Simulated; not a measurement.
## (BN)n/(BeO)m (10-10) superlattices, wurtzite type

Atoms and period relaxed at a fixed in-plane lattice; gaps on the mesh and listed points. Materials are held in the type named, stable or not.

Calculation: PBE (plane waves to 420 eV, PAW). Spin–orbit coupling is left out; PBE gaps are too small against experiment.

```json
[
 {"n/m": "1/5", "in-plane lattice": "BeO", "period (Å)": "13.96", "PBE gap (eV)": "6.43"},
 {"n/m": "1/9", "in-plane lattice": "BeO", "period (Å)": "23.35", "PBE gap (eV)": "6.31"},
 {"n/m": "3/5", "in-plane lattice": "BeO", "period (Å)": "18.34", "PBE gap (eV)": "5.66"},
 {"n/m": "8/2", "in-plane lattice": "BeO", "period (Å)": "?", "PBE gap (eV)": "?"}
]
```

Task: Complete the blanks.

Result: 
- 8/2, period (Å): 22.24
- 8/2, PBE gap (eV): 5.43
